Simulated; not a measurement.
Take BaS in the rock salt structure (space group Fm-3m, No. 225) as the base.

```xyz
2
Lattice="0.0000 3.1657 3.1657 3.1657 0.0000 3.1657 3.1657 3.1657 0.0000" Properties=species:S:1:pos:R:3 pbc="T T T"
Ba     0.0000     0.0000     0.0000
S      3.1657     3.1657     3.1657
```

Cartesian axes are those of the cell as printed.

Calculations: plane-wave PAW DFT at the PBEsol level (unnamed code 420 eV), without spin-orbit coupling.

Perturbation: the cell is scaled by 0.9750 in all directions; the atoms relax in the strained cell.

Task: Predict the stress tensor and what it implies for the stiffness.

Result: Stress of the strained cell less that of the base (GPa, compression positive):
```
   4.19    0.00    0.00
   0.00    4.19    0.00
   0.00    0.00    4.19
```

Then B = −ΔP/(ΔV/V₀) with ΔV/V₀ = -0.0731 gives secant stiffness values (nonlinear terms included at this strain): B ≈ 57 GPa.

As a check, the harmonic strain energy −½ V₀ Δσ:ε is 31 meV/atom; the computed energy rise is 28 meV/atom.

Whether these cells are dynamically stable was not tested.
